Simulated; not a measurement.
Take BAs in the zinc blende structure (space group F-43m, No. 216; a = 4.784 Å) as the base.

Computed with r2SCAN, PAW, 500 eV (no spin-orbit coupling).

Base values:

```
Quantity                       Result
---------  --------------------------
Hole mass  0.21, 0.22, 0.22 mₑ (at Γ)
Band gap                      1.38 eV
```

Now apply this change: every lattice vector is shortened by 0.71 %, atoms relaxed at fixed cell.

Question: What happens to the hole mass?

Answer: The hole mass (degenerate bands, along [100]) goes from 0.21, 0.22, 0.22 mₑ (at Γ) to 0.22, 0.22, 0.22 mₑ (at Γ).

Question: Estimate the effect on the band gap.

Answer: The band gap drops by 0.02 eV (1.38 eV → 1.36 eV).

Question: How does this affect the energy relative to the base?

Answer: The energy increases by 2.8 meV/atom.

The base cell is relaxed; the changed cell carries an imposed strain. Masses are band curvatures over ±0.01 Å⁻¹ around the edge. No phonon test of stability was made.
